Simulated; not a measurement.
Data:

```xyz
4
Lattice="2.4786 0.0000 0.0000 -1.2393 2.1656 0.0000 0.0000 0.0000 6.5258" Properties=species:S:1:pos:R:3 pbc="T T T"
B      0.0000     1.4386     1.6315
B      1.2393     0.7270     4.8944
N      0.0000     1.4515     4.8944
N      1.2393     0.7141     1.6315
```

No spin polarisation.

Computed with plane-wave PAW DFT at the r2SCAN+rVV10 level (unnamed code 500 eV), without spin-orbit coupling. Settings: 15×15×5 k-points, 0.05 eV Fermi–Dirac smearing.

Question: Predict the band gap.

Answer: 4.72 eV.

Question: Estimate the smallest direct gap.

Answer: 5.20 eV.

Question: Predict the space group.

Answer: Cmcm (No. 63).

Question: Estimate the gap character.

Answer: Indirect, k = (0.400, 0.267, 0) in the run's primitive reciprocal basis → Y.

The cells carry an imposed strain or load. No phonon test of stability was made. The cell was made from BN in the h-BN type structure (space group P6_3/mmc, No. 194; layered, stacked along the Cartesian z axis) by this change: uniaxial strain ε_xx = −0.88 %.
